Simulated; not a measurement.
**Input and output of a self-consistent single point for Mg2NF (I4_1/amd, 8 atoms in the cell) (unnamed code)**

Method: LDA (PW92), default PAW files made with PBE (plane waves; the unnamed code).

The input file:

Unnamed-code input:
```yaml
crystal:
  lattice:
    - [-2.093562, 2.093562, 5.045456]
    - [2.093562, -2.093562, 5.045456]
    - [2.093562, 2.093562, -5.045456]
  atoms:
    - { symbol: Mg, position_ang: [0.000000, -0.000000, 2.142906] }
    - { symbol: Mg, position_ang: [0.000000, 2.093562, 4.665634] }
    - { symbol: Mg, position_ang: [0.000000, 2.093562, 0.379822] }
    - { symbol: Mg, position_ang: [-0.000000, 0.000000, 7.948006] }
    - { symbol: N, position_ang: [0.000000, 0.000000, 0.000000] }
    - { symbol: N, position_ang: [0.000000, 2.093562, 2.522728] }
    - { symbol: F, position_ang: [0.000000, 0.000000, 5.045456] }
    - { symbol: F, position_ang: [2.093562, 0.000000, 2.522728] }
basis:
  ecutwfc: 420.0 eV
kpoints:
  mp_grid: { grid: [8, 8, 8] }
hamiltonian:
  xc: lda
  pseudopotentials: { kind: paw }
scf:
  occupations: { method: fermi_dirac, width: 0.02 eV }
output:
  forces: true
  eigenvalues: true
  stress: true
```

Output (repeated stretches shortened):

```
WARN dft: RAYON_NUM_THREADS=1 ignored (pool sized by the plan → 1); use --threads N
Pseudopotentials: kind: paw
Pseudopotential: Mg, paw, valence charge 10
Pseudopotential: N, paw, valence charge 5
Pseudopotential: F, paw, valence charge 7
Crystal: 8 atoms, lattice volume = 88.457 Å³
Basis set: ecut = 420 eV, 1677 PW (Γ)
Bands: 40, of which v1, the nominal top of the filled ones, is band 32 counted from 1 (31 counted from 0)
Symmetry: 16 space group operations
Space group: I41/amd (ITA 141), of the structure as read, at distance tolerance 4.5e-5 Å
k-points: 59 of 512
PAW frozen core: Mg, regenerated for the run's functional, and the local potential with it
PAW frozen core: N, regenerated for the run's functional, and the local potential with it
PAW frozen core: F, regenerated for the run's functional, and the local potential with it
Initial density: superposition of atomic densities (neutral atoms: chi_scale 0, normalization atom), corrected by the library's trained network
Initial wavefunctions: pseudopotential atomic-orbital guess
Eigensolver: davidson
Functional: x = slater, c = lda
SCF iter   1: F=—  HF=-9951.472462 eV  |F-HF|=—  |Δ(HF+E_count)|=         —  Δρ=1.47e-2  dr2=1.38e-1  ethr=1.77e-3  ⟨swp⟩=6.4  Hψ=10447  notcnv=0  defer=1
all-band conjugate gradients solve this SCF's bands
preconditioner: auto → Resta (q_TF=auto, 2.585 Å⁻¹)
SCF iter   2: F=—  HF=-9951.420647 eV  |F-HF|=—  |Δ(HF+E_count)|=   5.18e-2  Δρ=4.04e-3  dr2=5.62e-3  ethr=2.15e-4  ⟨swp⟩=2.0  Hψ=4118  notcnv=0  defer=127
SCF iter   3: F=—  HF=-9951.418055 eV  |F-HF|=—  |Δ(HF+E_count)|=   2.59e-3  Δρ=1.57e-3  dr2=1.49e-3  ethr=8.78e-6  ⟨swp⟩=2.2  Hψ=4362  notcnv=0  defer=129
SCF iter   4: F=—  HF=-9951.417626 eV  |F-HF|=—  |Δ(HF+E_count)|=   4.29e-4  Δρ=5.50e-4  dr2=1.88e-4  ethr=2.33e-6  ⟨swp⟩=2.0  Hψ=2584  notcnv=0  defer=129
SCF iter   5: F=—  HF=-9951.417583 eV  |F-HF|=—  |Δ(HF+E_count)|=   4.24e-5  Δρ=1.92e-4  dr2=2.90e-5  ethr=2.93e-7  ⟨swp⟩=2.1  Hψ=3056  notcnv=0  defer=129
SCF iter   6: F=—  HF=-9951.417575 eV  |F-HF|=—  |Δ(HF+E_count)|=   8.80e-6  Δρ=5.01e-5  dr2=1.29e-6  ethr=4.53e-8  ⟨swp⟩=2.0  Hψ=3104  notcnv=0  defer=129
SCF iter   7: F=-9951.417575 eV  HF=-9951.417575 eV  |F-HF|=6.06e-9  |Δ(HF+E_count)|=   2.95e-9  Δρ=4.36e-6  dr2=1.77e-8  ethr=1.56e-10  ⟨swp⟩=7.9  Hψ=11199  notcnv=0
SCF 1 converged in 7 iterations: F = -9951.417575 eV  dr2 = 1.77e-8
SCF converged after 7 iterations
Free energy (F): -9951.417575 eV
Harris-Foulkes:  -9951.417575 eV  (|F-HF|=6.06e-9)
Internal energy: -9951.417575 eV  (E = F + TS)
E sigma→0 (E₀):  -9951.417575 eV
Fermi energy:    8.333332 eV
--- Per-component energies (eV) ---
  E_band       = -1323.131256
  E_kinetic    = 983.384973
  E_local      = -7147.350915  (includes V_loc(G=0)·N_el)
  E_nonlocal   = 628.010735
  E_hartree    = 2504.051142
  E_xc         = -395.620518
  E_vxc        = -510.963480  (∫ρ·V_xc dr)
  E_paw        = -1693.883637  (= ΣΔE_a)
  E_vpaw       = -284.314788  (= ΣTr[D̂ρ^β])
  E_aug_tail   = 0.004310  (compensation charges beyond the density's cutoff)
  E_ewald      = -4831.002174
  E_core_change = 0.988509  (= ΣΔE_core)
  E_smearing   = -0.000000  (= −TS)
  E_closure    = -0.000000  (closes the sum)
  Σ components = -9951.417575   (vs F -9951.417575, Δ=0.00e0)
--- Forces (eV/Å), atoms counted from 1 ---
  atom   1  Mg    -0.00000000    -0.00000000    -0.03113963
  atom   2  Mg     0.00000000    -0.00000000    -0.03113963
  atom   3  Mg     0.00000000     0.00000000     0.03113963
  atom   4  Mg     0.00000000     0.00000000     0.03113963
  atom   5  N      0.00000000     0.00000000     0.00000000
  atom   6  N      0.00000000     0.00000000     0.00000000
  atom   7  F     -0.00000000    -0.00000000     0.00000000
  atom   8  F      0.00000000     0.00000000     0.00000000
  max |Σ_I F_I| component: 2.42e-17 eV/Å
--- Stress (GPa, compression-positive) ---
       -5.572294       0.000000      -0.000000
        0.000000      -5.572294      -0.000000
       -0.000000       0.000000      -4.367936
  P = ⅓ Tr σ = -5.1708 GPa (-51.708 kbar)
  The stress holds the Pulay correction. Without it, at fixed plane waves, as pw.x and ABINIT print it: P = -5.8062 GPa
--- Band table (eV; the first three rows and the last of 59) ---
  k-point 0: bands = ["-65.7309", "-65.7249", "-65.7206", "-65.7178", "-33.2325", "-33.2325", "-33.2234", "-33.2234", "-33.1946", "-33.1771", "-33.1613", "-33.1453", "-33.1074", "-33.1074", "-33.0581", "-33.0581", "-16.7534", "-16.5906", "-5.0408", [...]
  k-point 1: bands = ["-65.7302", "-65.7250", "-65.7207", "-65.7184", "-33.2359", "-33.2298", "-33.2270", "-33.2208", "-33.1928", "-33.1769", "-33.1655", "-33.1479", "-33.1053", "-33.1026", "-33.0625", "-33.0570", "-16.7354", "-16.5864", "-5.0022", [...]
  k-point 2: bands = ["-65.7283", "-65.7250", "-65.7210", "-65.7199", "-33.2436", "-33.2362", "-33.2227", "-33.2150", "-33.1882", "-33.1775", "-33.1738", "-33.1545", "-33.1009", "-33.0902", "-33.0728", "-33.0551", "-16.6900", "-16.5785", "-4.8627", [...]
  k-point 58: bands = ["-65.7284", "-65.7284", "-65.7187", "-65.7187", "-33.2338", "-33.2338", "-33.2225", "-33.2225", "-33.1846", "-33.1846", "-33.1546", "-33.1546", "-33.1065", "-33.1065", "-33.0587", "-33.0587", "-16.6718", "-16.6718", "-4.5930", [...]
```

The run converged in 7 iterations.

The starting cell comes from a database of computed structures (which also holds hypothetical and non-ambient phases and stackings), without a prior relaxation at this level. Its lattice was rescaled by up to half a per cent. With a pressure of about -5 GPa the cell is away from its equilibrium volume at this level. The unnamed code's pressure includes its estimate of the finite-basis (Pulay) stress. Without the estimate this run gives -5.81 GPa.
